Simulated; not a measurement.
System: Cs3Sb (Fm-3m, No. 225; cell taken from a computed entry). Method: HSE06+SOC (PAW).

Run with plane-wave cutoff 460 eV, 4×4×4 k mesh, Fermi–Dirac smearing 0.01 eV, PAW data made under PBE.

Cell (relaxed with PBEsol):

```cif
data_Cs3Sb
_chemical_formula_sum 'Cs3 Sb1'
_space_group_name_H-M_alt 'P 1'
_space_group_IT_number 1
_cell_length_a 6.38535
_cell_length_b 6.38535
_cell_length_c 6.38535
_cell_angle_alpha 60.000
_cell_angle_beta 60.000
_cell_angle_gamma 60.000
loop_
_space_group_symop_operation_xyz
  'x, y, z'
loop_
_atom_site_label
_atom_site_type_symbol
_atom_site_fract_x
_atom_site_fract_y
_atom_site_fract_z
_atom_site_occupancy
Cs1 Cs 0.75000 0.75000 0.75000 1
Cs2 Cs 0.25000 0.25000 0.25000 1
Cs3 Cs 0.50000 0.50000 0.50000 1
Sb1 Sb 0.00000 0.00000 0.00000 1
```

Problem. What does this level give for the band gap, smallest direct gap on the k points sampled and direct gap at Γ?

Solution. 
band gap: 1.45 eV (on the SCF k mesh) (indirect)
smallest direct gap on the k points sampled: 1.64 eV
direct gap at Γ: 1.88 eV

Note: cell and atoms aren't relaxed at this level (pressure 1.0 GPa); this cell isn't known to be the ambient phase, and symmetry holds it in the calculation.

Static lattice: no zero-point or thermal effects.

It cost roughly 16 core-minutes of CPU time.

The program is a quantum-chemistry and plane-wave code.
